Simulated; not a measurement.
Band offset of GaN/ZnO (10-10) on ZnO by the potential line-up, from a (10-10) superlattice of 4 layers of GaN and 4 of ZnO (both in the wurtzite type), in-plane lattice that of ZnO strained by +1 %; the cell holds Ga8N8Zn8O8. Offsets are the edge of ZnO less that of GaN.

Methods: PBE (plane waves to 420 eV, PAW); r2SCAN (plane waves to 500 eV, PAW); HSE06 (plane waves to 420 eV, PAW); HSE06 with spin-orbit coupling (plane waves to 420 eV, PAW). Geometries and values that name no level are of the first. Values not marked SOC have no spin–orbit coupling; PBE gaps are too small against experiment. Its k-point mesh 7×5×1, Fermi–Dirac width 0.01 eV. HSE06 ran on meshes of its own (5×3×1, 6×4×4, 5×3×3); its edges and gaps are taken over the mesh and over extra points off it, mostly where PBE has its edges.

```tsv
quantity (eV)	GaN	ZnO
valence edge over the bulk's mean potential (HSE06)	3.133	1.749
conduction edge over the same (HSE06)	5.648	4.113
```

In the superlattice the mean electrostatic potential energy in ZnO lies +0.470 eV against that in GaN (PBE).

Work out the offsets and the type of alignment.

Valence: 1.749 − (3.133) + (+0.470) = -0.91 eV. Conduction: 4.113 − (5.648) + (+0.470) = -1.07 eV. The junction is type II (staggered).
